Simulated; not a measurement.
Base system: Si in the diamond structure (space group Fd-3m, No. 227; a = 5.434 Å).

Levels (PAW): PBEsol (420 eV, scalar-relativistic without spin-orbit coupling); HSE06+SOC (420 eV, noncollinear with spin-orbit coupling).

The geometry is relaxed with PBEsol.

```
Item                                       Result
----------------------------  -------------------
PBEsol band gap                           0.47 eV
PBEsol valence-band top at Γ  0.00, 0.00, 0.00 eV
```

Task: Predict the band gap and valence-band top at Γ from HSE06+SOC.

Result: The band gap rises by 0.648 eV to 1.11 eV; the valence-band top at Γ (three highest Kramers pairs, from the VBM) becomes 0.00, 0.00, -0.05 eV (PBEsol: 0.00, 0.00, 0.00 eV). The threefold valence maximum splits by Δso ≈ 0.05 eV.

Single points use the geometry relaxed with PBEsol. HSE06 gaps are upper bounds (no full band path). The spin-orbit shifts are approximate. No phonon test of stability was made.
